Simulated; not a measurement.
Consider Ge in the diamond structure (space group Fd-3m, No. 227).

```xyz
2
Lattice="0.0000 2.8381 2.8381 2.8381 0.0000 2.8381 2.8381 2.8381 0.0000" Properties=species:S:1:pos:R:3 pbc="T T T"
Ge     0.0000     0.0000     0.0000
Ge     1.4190     1.4190     1.4190
```

The values are results of PBEsol, no spin-orbit coupling, not measurements.

Before the change:

| Quantity | Value |
|---|---|
| Band gap | zero |
| Shortest interatomic distance | 2.458 Å |

One thing is altered: a hydrostatic pressure of 0.9 GPa.

### Question
What happens to the band gap?

### Answer
The band gap remains zero.

### Question
Estimate the effect on the shortest interatomic distance.

### Answer
The shortest interatomic distance decreases by 0.011 Å (2.458 Å → 2.447 Å).

Load acts through the strain it causes; cell and atoms are relaxed under it. Stability against distortions was not tested. Gaps under 0.05 eV, about the width of the smearing, are given as zero. The zero or small gap of Ge can change with the level of theory.
